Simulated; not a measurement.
Al2Cu, response to strain

Take Al₂Cu (space group I4/mcm, No. 140; a = 6.059 Å, c = 4.874 Å) as the base. Axes: x, y, z lie along a, b, c of the conventional cell.

Strains are applied to the cell and any free atomic positions relax.

The values are results of PBE (PAW; 420 eV plane waves; no spin-orbit coupling), earlier PAW set, not measurements.

Notes on the quantities. energy relative to the base: free energy F; pressure: mean of the normal stresses, compression positive.

```json
[
 {"variant": "base", "volume per atom": "14.91 Å³", "energy relative to the base": "0 meV/atom", "pressure": "0.0 GPa"},
 {"variant": "isotropic strain +4.31 %", "volume per atom": "16.93 Å³", "energy relative to the base": "___", "pressure": "___"},
 {"variant": "uniaxial strain ε_xx = −0.36 %", "volume per atom": "14.86 Å³", "energy relative to the base": "+0.1 meV/atom", "pressure": "0.4 GPa"},
 {"variant": "tensor shear ε_yz = −3.79 %", "volume per atom": "14.89 Å³", "energy relative to the base": "+8.2 meV/atom", "pressure": "0.3 GPa"}
]
```

### Question
What belongs in the blanks?

### Answer

- isotropic strain +4.31 %, energy relative to the base: +67 meV/atom
- isotropic strain +4.31 %, pressure: -9.4 GPa

Without a gap, meshes like the base's 12×12×12 leave anisotropic stresses uncertain by several tenths of a GPa, and small strain energies with them. Whether these cells are dynamically stable was not tested. All final runs are without spin polarisation.
